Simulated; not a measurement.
**Input and output of a self-consistent single point for YAu (Cmcm, 4 atoms in the cell) (unnamed code)**

Method: PBEsol, PAW files made with PBE (plane waves; the unnamed code).

Input as run:

Unnamed-code input:
```yaml
# YAu
crystal:
  lattice:
    - [1.872990, -5.472020, 0.000000]
    - [1.872990, 5.472020, 0.000000]
    - [0.000000, 0.000000, 4.641230]
  atoms:
    - { symbol: Y, position: [0.861550, 0.138450, 0.750000] }
    - { symbol: Y, position: [0.138450, 0.861550, 0.250000] }
    - { symbol: Au, position: [0.587120, 0.412880, 0.750000] }
    - { symbol: Au, position: [0.412880, 0.587120, 0.250000] }
kpoints:
  mp_grid: { grid: [6, 6, 5] }
hamiltonian:
  xc: pbesol
  pseudopotentials: { paw: { folder: ./paw }, kind: paw }
scf:
  occupations: { method: fermi_dirac, width: 0.0073 Ry }
output:
  forces: true
  eigenvalues: true
  stress: true
```

The program printed (abridged):

```
WARN basis.ecutwfc = 420 eV, the default
WARN dft: RAYON_NUM_THREADS=1 ignored (pool sized by the plan → 1); use --threads N
Pseudopotentials: kind: paw
Pseudopotential: Y, paw, valence charge 11
Pseudopotential: Au, paw, valence charge 19
Crystal: 4 atoms, lattice volume = 95.136 Å³
Basis set: ecut = 420 eV, 1863 PW (Γ), exchange–correlation on 80×80×64 points (8 copies of the dense FFT grid, shifted against one another)
Bands: 36, of which v1, the nominal top of the filled ones, is band 30 counted from 1 (29 counted from 0)
Symmetry: 8 space group operations
Space group: Cmcm (ITA 63), of the structure as read, at distance tolerance 4.6e-5 Å
k-points: 39 of 180
PAW frozen core: Y, regenerated for the run's functional, and the local potential with it
PAW frozen core: Au, regenerated for the run's functional, and the local potential with it
Initial density: superposition of atomic densities (chi_scale 0.1, normalization cell, long waves kept (reshape's long-wave potential 0.01 eV rms))
Initial wavefunctions: pseudopotential atomic-orbital guess
Eigensolver: davidson
Functional: x = pbesol(κ = 0.804, μ = 0.12345679012345678), c = pbesol(β = 0.046)
SCF iter   1: F=—  HF=-33628.625527 eV  |F-HF|=—  |Δ(HF+E_count)|=         —  Δρ=2.69e-1  dr2=1.41e2  ethr=3.10e-3  ⟨swp⟩=5.1  Hψ=4554  notcnv=0
all-band conjugate gradients solve this SCF's bands
preconditioner: auto → Kerker (q_TF=auto, 2.527 Å⁻¹)
SCF iter   2: F=—  HF=-33616.832285 eV  |F-HF|=—  |Δ(HF+E_count)|=    1.18e1  Δρ=1.27e-1  dr2=3.45e1  ethr=3.10e-3  ⟨swp⟩=3.0  Hψ=3176  notcnv=0
SCF iter   3: F=—  HF=-33612.392948 eV  |F-HF|=—  |Δ(HF+E_count)|=    4.44e0  Δρ=3.79e-2  dr2=3.82e0  ethr=3.10e-3  ⟨swp⟩=3.2  Hψ=2694  notcnv=0
SCF iter   4: F=—  HF=-33611.538296 eV  |F-HF|=—  |Δ(HF+E_count)|=   8.55e-1  Δρ=7.67e-3  dr2=7.11e-2  ethr=3.10e-3  ⟨swp⟩=3.0  Hψ=2603  notcnv=0
SCF iter   5: F=—  HF=-33611.530183 eV  |F-HF|=—  |Δ(HF+E_count)|=   8.11e-3  Δρ=3.33e-3  dr2=2.84e-2  ethr=1.19e-4  ⟨swp⟩=1.3  Hψ=1787  notcnv=0
SCF iter   6: F=—  HF=-33611.522390 eV  |F-HF|=—  |Δ(HF+E_count)|=   7.79e-3  Δρ=5.65e-4  dr2=4.54e-4  ethr=4.73e-5  ⟨swp⟩=2.1  Hψ=2004  notcnv=0
SCF iter   7: F=—  HF=-33611.522296 eV  |F-HF|=—  |Δ(HF+E_count)|=   9.41e-5  Δρ=1.08e-4  dr2=1.50e-5  ethr=7.57e-7  ⟨swp⟩=2.0  Hψ=2004  notcnv=0
SCF iter   8: F=—  HF=-33611.522286 eV  |F-HF|=—  |Δ(HF+E_count)|=   1.06e-5  Δρ=2.38e-5  dr2=1.46e-6  ethr=2.50e-8  ⟨swp⟩=2.0  Hψ=2222  notcnv=0
SCF iter   9: F=—  HF=-33611.522285 eV  |F-HF|=—  |Δ(HF+E_count)|=   2.23e-7  Δρ=6.40e-6  dr2=1.33e-7  ethr=2.43e-9  ⟨swp⟩=2.1  Hψ=1623  notcnv=0
SCF iter  10: F=-33611.522285 eV  HF=-33611.522285 eV  |F-HF|=9.02e-10  |Δ(HF+E_count)|=   2.41e-8  Δρ=1.42e-6  dr2=2.68e-9  ethr=1.67e-10  ⟨swp⟩=6.4  Hψ=5648  notcnv=0
SCF 1 converged in 10 iterations: F = -33611.522285 eV  dr2 = 2.68e-9
SCF converged after 10 iterations
Free energy (F): -33611.522285 eV
Harris-Foulkes:  -33611.522285 eV  (|F-HF|=9.02e-10)
Internal energy: -33611.425922 eV  (E = F + TS)
E sigma→0 (E₀):  -33611.474104 eV
Entropy (-TS):   -0.096363 eV (-24.091 meV/atom)
Fermi energy:    14.047504 eV
--- Per-component energies (eV) ---
  E_band       = -838.601056
  E_kinetic    = 1785.663399
  E_local      = -6026.501309  (includes V_loc(G=0)·N_el)
  E_nonlocal   = 251.988887
  E_hartree    = 2478.186039
  E_xc         = -784.839241
  E_vxc        = -934.740725  (∫ρ·V_xc dr)
  E_paw        = -24704.735432  (= ΣΔE_a)
  E_vpaw       = -871.385620  (= ΣTr[D̂ρ^β])
  E_aug_tail   = 0.003160  (compensation charges beyond the density's cutoff)
  E_ewald      = -6612.108027
  E_core_change = 0.916601  (= ΣΔE_core)
  E_smearing   = -0.096363  (= −TS)
  E_closure    = 0.000000  (closes the sum)
  Σ components = -33611.522285   (vs F -33611.522285, Δ=0.00e0)
--- Forces (eV/Å), atoms counted from 1 ---
  atom   1  Y      0.00000000    -0.00334564    -0.00000000
  atom   2  Y      0.00000000     0.00334564     0.00000000
  atom   3  Au     0.00000000     0.07270328     0.00000000
  atom   4  Au     0.00000000    -0.07270328     0.00000000
  max |Σ_I F_I| component: 0.00e0 eV/Å
--- Stress (GPa, compression-positive) ---
       -2.463260      -0.000000       0.000000
       -0.000000      -2.529226      -0.000000
        0.000000      -0.000000      -2.888475
  P = ⅓ Tr σ = -2.6270 GPa (-26.270 kbar)
  The stress holds the Pulay correction. Without it, at fixed plane waves, as pw.x and ABINIT print it: P = -2.6461 GPa
--- Band table (eV; the first three rows and the last of 39) ---
  k-point 0: bands = ["-92.3377", "-92.3357", "-43.6339", "-43.6165", "-43.5940", "-43.5915", "-43.5850", "-43.5791", "-28.7530", "-28.7249", "-8.8770", "-8.8299", "-8.6993", "-8.6850", "-8.6639", "-8.6627", "6.5358", "8.2230", "8.2750", "8.4909", [...]
  k-point 1: bands = ["-92.3375", "-92.3358", "-43.6332", "-43.6197", "-43.5923", "-43.5908", "-43.5844", "-43.5797", "-28.7498", "-28.7271", "-8.8562", "-8.8302", "-8.7127", "-8.6977", "-8.6828", "-8.6681", "6.9046", "8.1593", "8.4300", "8.5886", [...]
  k-point 2: bands = ["-92.3370", "-92.3364", "-43.6307", "-43.6258", "-43.5901", "-43.5897", "-43.5830", "-43.5811", "-28.7419", "-28.7332", "-8.8176", "-8.8051", "-8.7677", "-8.7334", "-8.6915", "-8.6803", "7.8133", "8.2876", "8.5635", "8.7472", [...]
  k-point 38: bands = ["-92.3370", "-92.3364", "-43.6309", "-43.6259", "-43.5899", "-43.5896", "-43.5830", "-43.5811", "-28.7379", "-28.7359", "-8.9059", "-8.8953", "-8.6942", "-8.6754", "-8.6751", "-8.6720", "8.3134", "8.3404", "8.6898", "8.8567", [...]
```

The run converged in 10 iterations.

The starting cell comes from a database of computed structures (which also holds hypothetical and non-ambient phases and stackings), without a prior relaxation at this level. Spin-orbit coupling is off. The unnamed code's pressure includes its estimate of the finite-basis (Pulay) stress.
